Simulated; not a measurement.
The starting structures come from a database of crystals and need not be the phases stable at ambient conditions.

 Where the default PAW files enter, the runs use the earlier of the program's two default sets.

By PBEsol, the system below comes out a metal.

A figure of merit of an interconnect metal is its ballistic conductance per area.

Consider the following.

```xyz
1
Lattice="2.7233 0.0000 0.0000 -0.9078 2.5675 0.0000 0.9078 1.2838 2.2902" Properties=species:S:1:pos:R:3 pbc="T T T"
Pd     0.0000     0.0000     0.0000
```

Space group of this cell: Fmmm. It is a strained cell of hypothetical bcc palladium, whose stable phase is fcc (lengths along the current scaled by 1.03, ions clamped); by PBEsol its mean pressure is -13.7 GPa.

The current flows along the normal of the first two printed cell vectors. No spin polarisation or spin-orbit coupling; the value is a mean over 0.1 eV about the Fermi level.

Q: Compute, with PBEsol, the ballistic conductance per area.

A: 1.5 × 10¹⁵ S/m² for both spins.
